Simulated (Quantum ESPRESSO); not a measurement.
Worked example: self-consistent single point of ZrPb (Pm-3m, 2 atoms in the cell) in Quantum ESPRESSO.

Method: PBE, PseudoDojo fully relativistic norm-conserving (PBE) pseudopotentials (plane waves; Quantum ESPRESSO). Spin–orbit coupling is off: without `lspinorb`, the code averages these potentials to scalar-relativistic ones.

```xyz
2
Lattice="3.8247 0.0000 0.0000 0.0000 3.8247 0.0000 0.0000 0.0000 3.8247" Properties=species:S:1:pos:R:3 pbc="T T T"
Pb     0.0000     0.0000     0.0000
Zr     1.9124     1.9124     1.9124
```

Reference input (self-consistent single point, DFT, PBE, plane waves, SSSP 1.1.2 efficiency (PBE) pseudopotentials): ecutwfc = 55 Ry; ecutrho = 440 Ry; occupations = smearing; smearing = methfessel-paxton; degauss = 0.0099958 Ry; potentials = {Pb: Pb.pbe-dn-kjpaw_psl.0.2.2.UPF, Zr: Zr_pbe_v1.uspp.F.UPF}; K_POINTS = automatic 9 9 9 0 0 0; conv_thr = 1e-10 Ry; mixing_beta = 0.4. This run's input differs from it in these lines:

```diff
@@ -12,4 +12,3 @@
    ntyp = 2
-   ecutwfc = 55
-   ecutrho = 440
+   ecutwfc = 70
    occupations = 'smearing'
@@ -23,4 +22,4 @@
 ATOMIC_SPECIES
-Pb   207.2000  Pb.pbe-dn-kjpaw_psl.0.2.2.UPF
-Zr    91.2240  Zr_pbe_v1.uspp.F.UPF
+Pb   207.2000  Pb.upf
+Zr    91.2240  Zr.upf
 CELL_PARAMETERS bohr
```

Output (repeated stretches shortened):

```
     Self-consistent Calculation

     iteration #  1     ecut=    70.00 Ry     beta= 0.40

     Threshold (ethr) on eigenvalues was too large:
     Diagonalizing with lowered threshold

     total energy              =    -241.64311973 Ry
     estimated scf accuracy    <       0.02565744 Ry

     iteration #  2     ecut=    70.00 Ry     beta= 0.40

     total energy              =    -241.64535406 Ry
     estimated scf accuracy    <       0.00313211 Ry

     iteration #  3     ecut=    70.00 Ry     beta= 0.40

     total energy              =    -241.64587288 Ry
     estimated scf accuracy    <       0.00043707 Ry

   [... 6 blocks of this kind left out ...]

     iteration # 10     ecut=    70.00 Ry     beta= 0.40

     total energy              =    -241.64594762 Ry
     estimated scf accuracy    <          1.4E-10 Ry

     iteration # 11     ecut=    70.00 Ry     beta= 0.40
     End of self-consistent calculation

     the Fermi energy is    11.8895 ev

!    total energy              =    -241.64594762 Ry
     estimated scf accuracy    <          1.2E-12 Ry
     smearing contrib. (-TS)   =      -0.00008144 Ry
     internal energy E=F+TS    =    -241.64586618 Ry

     convergence has been achieved in  11 iterations

     Forces acting on atoms (cartesian axes, Ry/au):

     atom    1 type  1   force =     0.00000000    0.00000000    0.00000000
     atom    2 type  2   force =     0.00000000    0.00000000    0.00000000

     Total force =     0.000000     Total SCF correction =     0.000000

          total   stress  (Ry/bohr**3)                   (kbar)     P=      -89.69
  -0.00060969   0.00000000   0.00000000          -89.69        0.00        0.00
   0.00000000  -0.00060969   0.00000000            0.00      -89.69        0.00
   0.00000000   0.00000000  -0.00060969            0.00        0.00      -89.69

   JOB DONE.
```

The run converged in 11 iterations. Against the reference run the pressure goes from -8.79 to -8.97 GPa.

The starting cell was generated: these elements placed on a structure prototype, without a prior relaxation; it need not be a known phase or ordering of this composition. With a pressure of about -9 GPa the cell is away from its equilibrium volume at this level.

Cost on one core of a shared machine: roughly 40 s.
